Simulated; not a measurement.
**How far a parabola holds: energy against volume of antifluorite K2Te**

We consider antifluorite K2Te, described by r²SCAN (plane waves, PAW). Numerical settings: plane-wave cutoff 560 eV, 8×8×8 k mesh, Fermi–Dirac smearing 0.01 eV, scalar-relativistic PAW data made under PBE. The cell has no free parameter but its volume, all volumes share cutoff and mesh, and the runs aren't spin-polarised. Energies are free energies at the run's smearing, counted from the lowest row; static lattice.

```
V (Å³/atom)  E (meV/atom)
-----------  ------------
43.827               3.49
44.740               0.84
45.653               0.00
46.566               0.78
47.479               3.02
48.392                  ?
```

Problem. Fit E against V with a parabola, and predict the withheld value at V = 48.392.

Solution. With u = V - 45.7, the rows have u = -1.8730, -0.9600, -0.0470, 0.8660, 1.7790. Least squares gives E = -0.006 - 0.0177·u + 0.9769·u². Residuals (row less fit): 0.036, -0.071, 0.003, 0.069, -0.034; standard error 0.078 (degrees of freedom: 2). The fitted curve has its minimum at V = 45.7, where E = -0.01. Its curvature is d²E/dV² = 2 × 0.9769 meV/Å⁶, so B = V0·d²E/dV² × 0.1602 = 14.3 GPa. At the withheld row, u = 2.6920, so E = -0.006 - 0.0177 × 2.6920 + 0.9769 × 2.6920² = 7.026 meV/atom. The calculation gives 6.57 meV/atom, 0.456 meV/atom below the prediction (6.9 % of the range of E over all six rows, this one included). The row lies outside the fitted rows, so this is an extrapolation. From the scatter of the fitted rows alone, a prediction at this place has a standard error of 0.185 meV/atom, so the miss is 2.5 times that.

The residuals are curvature that a parabola lacks, not noise. A solid that stiffens under compression and softens on expansion lies above the parabola at the compressed end and under it at the expanded end, as this row does. A third-order Birch-Murnaghan fit to the whole scan has B0 = 14.2 GPa. Only scans are tabulated whose curvature falls smoothly with volume, and where the parabola meets the shown rows within 5 % of their range and misses the end by 0.1 meV or more.

Note: the relaxation could not lower the start's symmetry, so the cell can be a saddle point above a distorted one.

Spin–orbit coupling is not included.
